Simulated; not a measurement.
SiS2 (Ibam, No. 72), treated with LDA (plane waves, PAW).

Settings: plane-wave cutoff 500 eV, 10×10×10 k mesh, Fermi–Dirac smearing 0.05 eV, scalar-relativistic PAW data made under PBE.

Computed at the level's own relaxed cell.

Q: Predict the volume per atom and band gap.

A: 
- volume per atom = 22.80 Å³/atom
- band gap = 2.45 eV (on the SCF k mesh)

Note: the volume lies 7 % below that of the published cell.

Computed values are for the static lattice.

Cost on a shared machine: around 4 core-minutes (rough).

The program is a quantum-chemistry and plane-wave code.
